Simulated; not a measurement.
A periodic cell of ZnO (wurtzite) whose third vector is tilted, so that it holds one planar fault; atoms relaxed along the normal.

```xyz
24
Lattice="3.2795 0.0000 0.0000 0.0000 5.2938 0.0000 2.4596 0.0000 17.0408" Properties=species:S:1:pos:R:3 pbc="T T T"
Zn     1.6397     0.0029     2.5450
O      1.6397     0.6431     0.7511
Zn     1.6397     2.6498     0.7457
O      1.6397     3.2900     2.5504
Zn     0.0000     0.0029    16.2951
O      0.0000     0.6431     3.4681
Zn     0.0000     2.6498     3.4646
O      0.0000     3.2900    16.2897
Zn     1.6397     0.0029     8.0776
O      1.6397     0.6431     6.2152
Zn     1.6397     2.6498     6.2121
O      1.6397     3.2900     8.0752
Zn     0.0000     0.0029     5.3219
O      0.0000     0.6431     8.9656
Zn     0.0000     2.6498     8.9632
O      0.0000     3.2900     5.3192
Zn     1.6397     0.0029    13.5762
O      1.6397     0.6431    11.7216
Zn     1.6397     2.6498    11.7188
O      1.6397     3.2900    13.5727
Zn     0.0000     0.0029    10.8286
O      0.0000     0.6431    14.4904
Zn     0.0000     2.6498    14.4958
O      0.0000     3.2900    10.8256
```

k-points: Γ-centred 8×5×2 mesh; occupations: Fermi-Dirac, 0.050 eV; spin polarisation not allowed. No spin-orbit coupling.

**Question.** By how much is the crystal slipped, and what fault energy does PBE give against the unslipped cell?

**Answer.** On the prismatic {10-10} plane the upper crystal moved by 9/12 of 1/3<11-20>, a shift of (2.46, 0.00) Å; the fault energy is 1320 mJ/m² at the held height of the stack.
